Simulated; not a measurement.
Pair distribution function (total) of Pd (fcc), cell Pd32, started from the crystal, held near 7 GPa [in the run: it stayed crystalline; mean temperature 311 K (target 300 K); density 11.85 g/cm³; 2×2×2 k-points, which a denser mesh shifts by -0.3 GPa in pressure and 0.03 eV/Å in forces], from MD at 311 K. Level of theory: PBE (plane waves, PAW). Volume per atom 14.91 Å³, mean pressure 7.4 GPa.

```json
[
 {"r (Å)": "1.78", "g(r)": "0.00"},
 {"r (Å)": "1.82", "g(r)": "0.00"},
 {"r (Å)": "1.86", "g(r)": "0.00"},
 {"r (Å)": "1.90", "g(r)": "0.00"},
 {"r (Å)": "1.94", "g(r)": "0.00"},
 {"r (Å)": "1.98", "g(r)": "0.00"},
 {"r (Å)": "2.02", "g(r)": "0.00"},
 {"r (Å)": "2.06", "g(r)": "0.00"},
 {"r (Å)": "2.10", "g(r)": "0.00"},
 {"r (Å)": "2.14", "g(r)": "0.00"},
 {"r (Å)": "2.18", "g(r)": "0.00"},
 {"r (Å)": "2.22", "g(r)": "0.00"},
 {"r (Å)": "2.26", "g(r)": "0.00"},
 {"r (Å)": "2.30", "g(r)": "0.00"},
 {"r (Å)": "2.34", "g(r)": "0.00"},
 {"r (Å)": "2.38", "g(r)": "0.00"},
 {"r (Å)": "2.42", "g(r)": "0.00"},
 {"r (Å)": "2.46", "g(r)": "0.00"},
 {"r (Å)": "2.50", "g(r)": "0.01"},
 {"r (Å)": "2.54", "g(r)": "0.11"},
 {"r (Å)": "2.58", "g(r)": "0.56"},
 {"r (Å)": "2.62", "g(r)": "1.88"},
 {"r (Å)": "2.66", "g(r)": "4.34"},
 {"r (Å)": "2.70", "g(r)": "7.28"},
 {"r (Å)": "2.74", "g(r)": "9.24"},
 {"r (Å)": "2.78", "g(r)": "9.01"},
 {"r (Å)": "2.82", "g(r)": "6.83"},
 {"r (Å)": "2.86", "g(r)": "4.17"},
 {"r (Å)": "2.90", "g(r)": "2.02"},
 {"r (Å)": "2.94", "g(r)": "0.82"},
 {"r (Å)": "2.98", "g(r)": "0.29"},
 {"r (Å)": "3.02", "g(r)": "0.07"},
 {"r (Å)": "3.06", "g(r)": "0.01"},
 {"r (Å)": "3.10", "g(r)": "0.01"},
 {"r (Å)": "3.14", "g(r)": "0.00"},
 {"r (Å)": "3.18", "g(r)": "0.00"},
 {"r (Å)": "3.22", "g(r)": "0.00"},
 {"r (Å)": "3.26", "g(r)": "0.00"},
 {"r (Å)": "3.30", "g(r)": "0.00"},
 {"r (Å)": "3.34", "g(r)": "0.00"},
 {"r (Å)": "3.38", "g(r)": "0.00"},
 {"r (Å)": "3.42", "g(r)": "0.00"},
 {"r (Å)": "3.46", "g(r)": "0.00"},
 {"r (Å)": "3.50", "g(r)": "0.00"},
 {"r (Å)": "3.54", "g(r)": "0.00"},
 {"r (Å)": "3.58", "g(r)": "0.01"},
 {"r (Å)": "3.62", "g(r)": "0.03"},
 {"r (Å)": "3.66", "g(r)": "0.10"},
 {"r (Å)": "3.70", "g(r)": "0.23"},
 {"r (Å)": "3.74", "g(r)": "0.51"},
 {"r (Å)": "3.78", "g(r)": "0.86"},
 {"r (Å)": "3.82", "g(r)": "1.28"},
 {"r (Å)": "3.86", "g(r)": "1.68"}
]
```

Task: From the above, determine where the first shell ends and the number of neighbours in it.

Result: g is nil from 3.1 to 3.5 Å, so any cut there serves; 12.0 neighbours in the shell, from n = 4πρ∫r²g(r)dr.
